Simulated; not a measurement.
Base system: Ti3Al (space group P6_3/mmc, No. 194).

```
Ti3Al
1.0
    5.75530     0.00000     0.00000
   -2.87765     4.98424     0.00000
    0.00000     0.00000     4.65460
Ti Al
6 2
Direct
  0.83025   0.66050   0.25000
  0.16975   0.83025   0.75000
  0.33950   0.16975   0.25000
  0.16975   0.33950   0.75000
  0.83025   0.16975   0.25000
  0.66050   0.83025   0.75000
  0.33333   0.66667   0.25000
  0.66667   0.33333   0.75000
```

All numbers come from plane-wave PAW DFT at the PBE level (unnamed code 420 eV), no spin-orbit coupling, earlier PAW set.

Before the change:

The lattice parameter a is 5.755 Å.

Modification: full substitution Al → Sc, then cell and atoms are relaxed.

Tabulated Pauling electronegativity and covalent radius: Al 1.61, 1.21 Å; Sc 1.36, 1.70 Å.

Task: What does the calculation give for the lattice parameter a after the change?

Result: The lattice parameter a goes up by 0.324 Å (5.755 Å → 6.079 Å).

Stability against distortions was not tested. As relaxed here, ScTi3 is a hypothetical phase, not in the database extracts checked. The final runs are not spin-polarised.
